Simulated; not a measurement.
Step 4 of a relaxation of a melt-quenched model of amorphous In$_{9}$Ga$_{9}$Zn$_{9}$O$_{37}$Li$_{2}$. It is a model cell: composition and starting density were chosen by hand, and all elements were melted together.

```yaml
crystal:
  lattice:
    - [9.25329, -0.16569, 0.21479]
    - [-0.16569, 9.49822, 0.07308]
    - [0.21479, 0.07308, 9.32031]
  atoms:
    - { symbol: In, position: [0.51545, 0.16185, 0.77518] }
    - { symbol: In, position: [0.54988, 0.90465, 0.99690] }
    - { symbol: In, position: [0.47481, 0.71159, 0.72625] }
    - { symbol: In, position: [0.56087, 0.39766, 0.50934] }
    - { symbol: In, position: [0.84491, 0.61144, 0.55570] }
    - { symbol: In, position: [0.03676, 0.41315, 0.05405] }
    - { symbol: In, position: [0.26589, 0.96386, 0.21873] }
    - { symbol: In, position: [0.28273, 0.15789, 0.51734] }
    - { symbol: In, position: [0.94886, 0.22905, 0.71184] }
    - { symbol: Ga, position: [0.28042, 0.38105, 0.82500] }
    - { symbol: Ga, position: [0.39423, 0.33887, 0.15170] }
    - { symbol: Ga, position: [0.09734, 0.63194, 0.79206] }
    - { symbol: Ga, position: [0.95164, 0.97025, 0.40120] }
    - { symbol: Ga, position: [0.58644, 0.56208, 0.10045] }
    - { symbol: Ga, position: [0.20283, 0.78910, 0.52480] }
    - { symbol: Ga, position: [0.13804, 0.44937, 0.44673] }
    - { symbol: Ga, position: [0.69303, 0.83512, 0.27090] }
    - { symbol: Ga, position: [0.39519, 0.64215, 0.34419] }
    - { symbol: Zn, position: [0.03357, 0.68602, 0.22986] }
    - { symbol: Zn, position: [0.20314, 0.98761, 0.86307] }
    - { symbol: Zn, position: [0.80552, 0.39014, 0.27499] }
    - { symbol: Zn, position: [0.66672, 0.99725, 0.56591] }
    - { symbol: Zn, position: [0.83881, 0.69818, 0.98242] }
    - { symbol: Zn, position: [0.55841, 0.12425, 0.29967] }
    - { symbol: Zn, position: [0.91676, 0.05113, 0.06644] }
    - { symbol: Zn, position: [0.70945, 0.27078, 0.00183] }
    - { symbol: Zn, position: [0.94834, 0.89611, 0.74492] }
    - { symbol: O, position: [0.59817, 0.65939, 0.28879] }
    - { symbol: O, position: [0.39807, 0.75534, 0.51965] }
    - { symbol: O, position: [0.37829, 0.54631, 0.16208] }
    - { symbol: O, position: [0.54167, 0.39182, 0.00406] }
    - { symbol: O, position: [0.22065, 0.74720, 0.31245] }
    - { symbol: O, position: [0.88433, 0.02242, 0.59412] }
    - { symbol: O, position: [0.03644, 0.47622, 0.27937] }
    - { symbol: O, position: [0.77419, 0.87324, 0.08023] }
    - { symbol: O, position: [0.08321, 0.60630, 0.56323] }
    - { symbol: O, position: [0.78995, 0.52713, 0.09919] }
    - { symbol: O, position: [0.30813, 0.89008, 0.00560] }
    - { symbol: O, position: [0.51805, 0.15380, 0.53011] }
    - { symbol: O, position: [0.16150, 0.97498, 0.46133] }
    - { symbol: O, position: [0.33460, 0.17838, 0.27658] }
    - { symbol: O, position: [0.59052, 0.33134, 0.28318] }
    - { symbol: O, position: [0.03589, 0.98199, 0.21480] }
    - { symbol: O, position: [0.99189, 0.05662, 0.86775] }
    - { symbol: O, position: [0.63143, 0.58506, 0.63308] }
    - { symbol: O, position: [0.27843, 0.15154, 0.75017] }
    - { symbol: O, position: [0.15617, 0.82609, 0.72428] }
    - { symbol: O, position: [0.74202, 0.27886, 0.78205] }
    - { symbol: O, position: [0.24224, 0.31864, 0.01857] }
    - { symbol: O, position: [0.09306, 0.27494, 0.53136] }
    - { symbol: O, position: [0.45692, 0.37008, 0.72206] }
    - { symbol: O, position: [0.88584, 0.76703, 0.38011] }
    - { symbol: O, position: [0.29554, 0.59003, 0.82221] }
    - { symbol: O, position: [0.55568, 0.11926, 0.98837] }
    - { symbol: O, position: [0.87932, 0.25006, 0.11391] }
    - { symbol: O, position: [0.89461, 0.69379, 0.77366] }
    - { symbol: O, position: [0.74144, 0.00341, 0.36493] }
    - { symbol: O, position: [0.56510, 0.92476, 0.74140] }
    - { symbol: O, position: [0.34097, 0.46340, 0.44131] }
    - { symbol: O, position: [0.06251, 0.64310, 0.01404] }
    - { symbol: O, position: [0.06838, 0.41037, 0.81466] }
    - { symbol: O, position: [0.79780, 0.40697, 0.48202] }
    - { symbol: O, position: [0.50238, 0.92909, 0.23274] }
    - { symbol: O, position: [0.58072, 0.69345, 0.94160] }
    - { symbol: Li, position: [0.28024, 0.67028, 0.02098] }
    - { symbol: Li, position: [0.62466, 0.44990, 0.80796] }
```

Method: PBE, scalar-relativistic without spin-orbit coupling (plane waves to 420 eV, PAW). Sampling: the zone centre alone; Fermi-Dirac width 0.02 eV; no spin polarisation.

Task: What forces act on the atoms?

Result: 
```csv
atom,Fx,Fy,Fz
In1,0.10,-0.20,-0.11
In2,-0.05,-0.01,-0.03
In3,0.26,-0.13,-0.03
In4,0.21,0.01,-0.15
In5,-0.11,0.15,-0.15
In6,0.02,-0.04,0.11
In7,-0.11,0.03,0.02
In8,-0.07,0.00,0.02
In9,-0.18,-0.08,-0.15
Ga10,-0.06,-0.13,0.16
Ga11,0.01,0.21,-0.11
Ga12,-0.07,-0.14,-0.04
Ga13,-0.07,-0.06,0.21
Ga14,-0.17,-0.14,-0.09
Ga15,-0.27,0.18,-0.04
Ga16,-0.17,0.05,-0.07
Ga17,0.09,0.04,0.16
Ga18,-0.02,-0.16,-0.12
Zn19,-0.14,0.00,0.15
Zn20,0.12,0.19,-0.05
Zn21,0.19,0.05,-0.07
Zn22,0.16,-0.04,0.14
Zn23,0.00,-0.06,0.04
Zn24,0.10,-0.05,-0.01
Zn25,0.00,-0.21,0.22
Zn26,0.02,0.03,-0.09
Zn27,-0.25,0.04,-0.20
O28,0.01,-0.05,0.05
O29,0.13,-0.04,0.04
O30,0.05,0.01,0.09
O31,0.07,0.08,-0.05
O32,0.05,-0.03,-0.10
O33,0.07,0.05,0.02
O34,0.15,0.00,-0.02
O35,0.06,0.10,-0.02
O36,0.15,0.04,0.08
O37,0.10,0.07,-0.09
O38,-0.07,-0.04,0.00
O39,-0.02,0.06,0.01
O40,0.05,-0.12,0.00
O41,-0.12,-0.06,0.07
O42,-0.36,-0.18,0.05
O43,0.07,0.06,-0.12
O44,0.20,-0.02,0.03
O45,-0.12,-0.09,-0.03
O46,0.08,-0.01,0.08
O47,-0.01,-0.07,0.09
O48,-0.12,-0.15,0.14
O49,0.01,0.01,0.02
O50,0.08,0.01,-0.06
O51,-0.13,0.07,-0.01
O52,-0.01,0.01,-0.04
O53,-0.09,-0.10,0.05
O54,0.02,-0.07,0.07
O55,-0.04,0.06,-0.02
O56,0.10,0.03,0.02
O57,-0.06,0.12,-0.16
O58,-0.03,0.18,0.11
O59,0.08,0.03,0.05
O60,0.01,0.05,-0.04
O61,-0.02,0.14,-0.08
O62,-0.02,0.05,0.12
O63,0.14,0.08,0.03
O64,-0.07,0.02,-0.04
Li65,0.06,0.03,0.02
Li66,0.00,0.15,-0.06
```
(forces in eV/Å)
